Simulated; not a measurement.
## Short convergence ladders for Sr (P-62m, 3 atoms in the cell)

```xyz
3
Lattice="7.0306 0.0000 0.0000 -3.5153 6.0887 0.0000 0.0000 0.0000 3.7975" Properties=species:S:1:pos:R:3 pbc="T T T"
Sr    -2.3404     4.0537     0.0000
Sr     4.6808     0.0000     0.0000
Sr     1.1749     2.0350     0.0000
```

Base method: LDA (PW92), default PAW files made with PBE (plane waves).

Base settings: basis.ecutwfc = 30.9 Ry; kpoints.mp_grid.grid = 6 6 9; hamiltonian.xc = lda; hamiltonian.pseudopotentials = {kind: paw} (the program's default PAW files); scf.occupations.method = gaussian; scf.occupations.width = 0.0073 Ry.

The count of work is k-points × plane waves × bands × iterations; it is no time. Core times come from one kind of shared machine, to one figure; runs under 30 s give none.

**Zone-centre phonons against the mesh**

In this ladder: phonons.method = dfpt.

Frequencies are those of the unrelaxed cell. Negative values stand for imaginary frequencies: this P-62m cell is dynamically unstable at this level, and it is not strontium's ambient phase, which is fcc.

Only quantities that move along the ladder and can be compared are tabulated.

| kpoints.mp_grid.grid | highest zone-centre frequency (cm⁻¹) | lowest optical frequency (cm⁻¹) | core time / last (rough) |
|---|---|---|---|
| 2 2 3 | 80.5 | -24.8 | – |
| 3 3 4 | 83.4 | -49.4 | – |
| 3 3 5 | 85.4 | -48.1 | – |
| 4 4 6 | 80.6 | -51.5 | 0.06 |
| 4 4 7 | 84.2 | -51.1 | 0.07 |
| 5 5 8 | 79.4 | -51.4 | 0.10 |
| 7 7 10 | 81.8 | -50.4 | 0.2 |
| 8 8 13 | 83.0 | -51.5 | 0.3 |
| 10 10 16 | 82.2 | -51.5 | 1 |

Coarsest kpoints.mp_grid.grid that holds the highest zone-centre frequency within 1 cm⁻¹: not settled: the last two steps still differ by 0.8 cm⁻¹, over half the tolerance, so the ladder does not show it.

Coarsest kpoints.mp_grid.grid that holds the lowest optical frequency within 10 cm⁻¹ of the last step, with all finer ones: 3 3 4; the step before is off by 27 cm⁻¹.

**The size of a vacancy's supercell**

On Sr (P-62m, 6 atoms in the cell), and larger cells. The host is the same unstable structure, so these energies are not those of a vacancy in fcc strontium.

Steps: 2 x 1 x 1 supercell, one Sr atom taken out, nothing relaxed; 2 x 2 x 1 supercell, one Sr atom taken out, nothing relaxed; and so on, with the mesh thinned in proportion.

Only quantities that move along the ladder and can be compared are tabulated.

```tsv
atoms	unrelaxed vacancy energy (eV)	count of work / last	core time / last (rough)
6	1.027	0.28	0.3
12	0.977	0.42	0.4
24	0.967	1.0	1
```

Smallest size that holds the unrelaxed vacancy energy within 0.05 eV of the last step, with all finer ones: 12, at 0.42 of the last step's count of work and about 0.4 of the last step's time; the step before is off by 0.059 eV.

On the base run: the starting cell comes from a database of computed structures (which also holds hypothetical and non-ambient phases and stackings), without a prior relaxation at this level. Its lattice was rescaled by up to half a per cent.

Left out of this page: 3 runs of the series stopped by limits of time or memory.

Keys are those of the program.
